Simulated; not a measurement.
The parent structure is ZrO₂ (space group P2_1/c, No. 14; a = 5.1899 Å, b = 5.2419 Å, c = 5.3785 Å, α = γ = 90.00°, β = 99.68°).

Computed with an electronic-structure code, PBE, PAW, cutoff 420 eV, without spin-orbit coupling.

Base values:

```
Quantity                        Result
-----------------------------  -------
Band gap                       3.65 eV
Width of the top valence band  0.68 eV
```

The change: a hydrostatic pressure of 3 GPa.

**Question.** What does the calculation give for the band gap after the change?

**Answer.** The band gap drops by 0.013 eV (3.65 eV → 3.63 eV).

**Question.** Estimate the effect on the width of the top valence band.

**Answer.** The width of the top valence band remains 0.68 eV.

Load acts through the strain it causes; cell and atoms are relaxed under it. Stability against distortions was not tested.
